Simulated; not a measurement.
Subject: the energy of one form of ZrO2 over another. The value is E(A) − E(B), in meV per atom.

A: ZrO2 (Cmmm), 12 atoms in the cell, strained: lattice held at the given values; this is a structure built by hand that this text hasn't matched to a measured one, k-point mesh 10×5×4 on the run's own vectors.
```xyz
12
Lattice="3.1113 0.0000 0.0000 0.0000 6.3392 0.0000 0.0000 0.0000 7.3417" Properties=species:S:1:pos:R:3 pbc="T T T"
Zr     0.0000     0.0000     0.0000
Zr     1.5557     0.0000     3.6709
O      0.0000     5.1173     3.6709
O      0.0000     1.2219     3.6709
O      1.5557     0.0000     1.4487
O      1.5557     0.0000     5.8930
Zr     0.0000     3.1696     3.6709
Zr     1.5557     3.1696     0.0000
O      0.0000     1.9477     0.0000
O      0.0000     4.3915     0.0000
O      1.5557     3.1696     5.1196
O      1.5557     3.1696     2.2221
```

B: ZrO2 (P2₁/c), 12 atoms in the cell, k-point mesh 8×8×6 on the run's own vectors.
```
CELL_PARAMETERS angstrom
      5.18929     0.00000    -0.01175
      0.00000     5.24172     0.00000
     -0.89184     0.00000     5.30464
ATOMIC_POSITIONS crystal
  Zr 0.72429 0.95615 0.78985
  Zr 0.27571 0.04385 0.21015
  Zr 0.27571 0.45615 0.71015
  Zr 0.72429 0.54385 0.28985
  O  0.06488 0.17384 0.85018
  O  0.93512 0.82616 0.14982
  O  0.93512 0.67384 0.64982
  O  0.06488 0.32616 0.35018
  O  0.54892 0.25674 0.02471
  O  0.45108 0.74326 0.97529
  O  0.45108 0.75674 0.47529
  O  0.54892 0.24326 0.52471
```

Computed with an electronic-structure code (plane waves, PAW), its PAW set soft_1, cutoff 420 eV, 500 eV for r2SCAN. The structures are at rest with PBE, within the held lattices; other levels are single points on them. HSE06 runs on coarser k-point meshes, mended by the PBE difference between the two meshes. Neutral cells; Fermi-Dirac smearing of at most 0.05 eV in the solids, energies taken to zero width. The lattices are those relaxed with PBE or held as stated, so at other levels the solids can be strained, which adds to the spread. A dispersion term (D3(BJ), or D4 for r2SCAN) was computed beside these levels and is taken off wherever the name lacks it. Space groups of crystals are read within 0.01 Å. Nuclei at rest; no vibrational terms. No structure search was made; lower ones may exist. No phonons were computed, so the higher form may be unstable once its symmetry is let go.

### Question
What is the computed value (HSE06)?

### Answer
285 meV/atom for A less B, so ZrO2 (P2₁/c) (B) lies lower.

### Question
What do the other levels give, and how wide is the spread?

### Answer
```json
[
 {"Level": "PBE", "value (meV/atom)": "307", "less HSE06": "22"},
 {"Level": "r2SCAN", "value (meV/atom)": "313", "less HSE06": "28"}
]
```

The levels shown span 28 meV/atom, from HSE06 (285) to r2SCAN (313).

The program is an electronic-structure code.
